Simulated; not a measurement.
# What biaxial strain −0.42 %, plane normal [111], relaxed out of plane does to AlN

The parent structure is AlN in the zinc blende structure (space group F-43m, No. 216; a = 4.4032 Å). Axes: x, y, z lie along the cube axes.

It is then changed as follows: compressive biaxial strain of 0.42 % in the plane normal to [111], as in epitaxy on a mismatched substrate; the out-of-plane cell vector and the atoms relax.

The values are results of PBE, PAW, 420 eV (no SOC), not measurements. k-mesh 13×13×13 (Γ-centred); smearing 0.05 eV (Fermi–Dirac).

```tsv
quantity	base	changed	shift
volume per atom	10.67 Å³	10.60 Å³	-0.07 Å³
space group	F-43m (No. 216)	R3m (No. 160)	–
shortest interatomic distance	1.907 Å	1.901 Å	-0.0055 Å
energy relative to the base (free energy F)	0 meV/atom	+0.6 meV/atom	+0.6 meV/atom
pressure (mean of the normal stresses, compression positive)	0.00 GPa	1.36 GPa	+1.36 GPa
band gap	3.31 eV	3.30 eV	-0.01 eV
gap character	–	indirect, Γ → F	–
smallest direct gap	3.98 eV	4.02 eV	+0.04 eV
electron mass	0.53 mₑ along k, 0.33 mₑ across (at X)	0.52 mₑ along k, 0.33 mₑ across (at X)	–
valence-band top at Γ (three highest levels, from the VBM)	0.00, 0.00, 0.00 eV	0.00, 0.00, -0.05 eV	–
valley order (the lowest conduction-band minima on the path, energy above the VBM, named in the base's zone)	X along ⟨100⟩ 3.31 eV; Γ 3.98 eV	X along [100] 3.30 eV; Γ 4.02 eV	–
out-of-plane strain	–	+0.15 %	–
mean in-plane stress (compression positive)	–	+2.0 GPa	–
```

Cost of the whole job for the changed cell (relaxation, final SCF and bands): around 29 core-seconds (rough).

Masses are band curvatures over ±0.01 Å⁻¹ around the edge. Along k means along the line from Γ to the band edge. Stability against distortions was not tested. This is not the structure that AlN has at room temperature and ambient pressure. Labels are those of the standard path for the cell's own space group.
